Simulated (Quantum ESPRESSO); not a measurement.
# Variants of one calculation on CdAu (P31m, 18 atoms in the cell)

```
CdAu
1.0
    8.21758     0.00000     0.00000
   -4.10879     7.11663     0.00000
    0.00000     0.00000     5.83040
Cd Au
9 9
Direct
  0.00000   0.64753   0.20878
  0.35247   0.35247   0.20878
  0.64753   0.00000   0.20878
  0.31309   0.00000   0.92202
  0.00000   0.31309   0.92202
  0.68691   0.68691   0.92202
  0.33333   0.66667   0.49048
  0.66667   0.33333   0.49048
  0.00000   0.00000   0.65703
  0.00000   0.63989   0.70835
  0.36011   0.36011   0.70835
  0.63989   0.00000   0.70835
  0.30964   0.00000   0.42399
  0.00000   0.30964   0.42399
  0.69036   0.69036   0.42399
  0.33333   0.66667   0.98465
  0.66667   0.33333   0.98465
  0.00000   0.00000   0.16315
```

Base run A: Quantum ESPRESSO with PBEsol, GBRV 1.5 ultrasoft (PBESOL) pseudopotentials, self-consistent single point.

Its settings: ecutwfc = 40 Ry; ecutrho = 320 Ry; occupations = smearing; smearing = methfessel-paxton; degauss = 0.0099958 Ry; potentials = {Cd: cd_pbesol_v1.uspp.F.UPF, Au: au_pbesol_v1.uspp.F.UPF}; K_POINTS = automatic 3 3 3 1 1 1; conv_thr = 1e-11 Ry; mixing_beta = 0.4.

The starting cell comes from a database of computed structures (which also holds hypothetical and non-ambient phases and stackings), without a prior relaxation at this level. In the base run, with a pressure of about -4 GPa the cell is away from its equilibrium volume at this level. Without a gap this mesh is coarse (it stands for a supercell whose shortest vector is 17 Å).

ΔF is the free energy per atom less that of run A. 

Run A gave: pressure (GPa) -3.99; largest force (eV/Å) 0.054.

Runs:
- B: ecutrho: 320 Ry → 240 Ry
- C: nbnd: default → 112
- D: smearing: methfessel-paxton → gaussian; degauss: 0.0099958 Ry → 0.02205 Ry
- E: lattice scaled by 0.985
- F: conv_thr: 1e-11 Ry → 7.3e-07 Ry
- G: occupations: smearing → tetrahedra; smearing: methfessel-paxton → default; degauss: 0.0099958 Ry → default
- H: mixing_beta: 0.4 → 0.5

What does run D change against A?

The free energy goes down by 7.3 meV/atom, the pressure goes from -3.99 to -3.88 GPa and the largest force goes from 0.054 to 0.039 eV/Å.

What does run G change against A?

The free energy drops by 3.9 meV/atom, the pressure goes from -3.99 to -3.89 GPa and the largest force goes from 0.054 to 0.049 eV/Å.

| run | ΔF (meV/atom) | pressure (GPa) | largest force (eV/Å) |
|---|---|---|---|
| A | 0.00 | -3.99 | 0.054 |
| B | -0.04 | -3.98 | 0.054 |
| C | 0.00 | -3.99 | 0.054 |
| D | -7.3 | -3.88 | 0.039 |
| E | -7.0 | 0.99 | 0.101 |
| F | 0.00 | -4.00 | 0.053 |
| G | -3.9 | -3.89 | 0.049 |
| H | 0.00 | -3.99 | 0.054 |
